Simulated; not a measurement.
Base system: Nb2O5 (space group C2, No. 5; a cell from a computed database, its experimental status unchecked).

```
CELL_PARAMETERS angstrom
      2.98017    -2.54471     0.00000
      2.98017     2.54471     0.00000
     -2.67249     0.00000     5.08261
ATOMIC_POSITIONS crystal
  Nb 0.76620 0.85137 0.70741
  Nb 0.14863 0.23380 0.29259
  O  0.72294 0.27706 0.50000
  O  0.21817 0.63753 0.65090
  O  0.36247 0.78183 0.34910
  O  0.11215 0.24253 0.95959
  O  0.75747 0.88785 0.04041
```

Cartesian axes are those of the cell as printed.

The change: the cell is compressed by 1.75 % along x with no lateral relaxation, atoms relaxed at fixed cell.

Levels (PAW): PBEsol (420 eV, spin-orbit coupling left out); r2SCAN (500 eV, no SOC); HSE06 (420 eV, scalar-relativistic without spin-orbit coupling).

One geometry, relaxed with PBEsol, under each level:

| level | band gap | lowest conduction level above the VBM at special points | pressure |
|---|---|---|---|
| PBEsol | 1.85 eV | V₂ 1.85 eV; M₂ 2.13 eV; Y₂ 2.14 eV; C₂ 2.15 eV | 1.89 GPa |
| r2SCAN | ? | ? | ? |
| HSE06 | 3.20 eV | V₂ 3.20 eV; M₂ 3.54 eV; Y₂ 3.52 eV; Γ 4.33 eV | – |

### Question
Give the withheld r2SCAN results.

### Answer

- r2SCAN, band gap: 2.23 eV
- r2SCAN, lowest conduction level above the VBM at special points: V₂ 2.23 eV; M₂ 2.54 eV; Y₂ 2.53 eV; C₂ 2.53 eV
- r2SCAN, pressure: 4.37 GPa

Single points use the geometry relaxed with PBEsol. Their cutoffs differ, which shifts pressures a little. HSE06 gaps are upper bounds (no full band path). The cells carry an imposed strain or load. Stability against distortions was not tested.
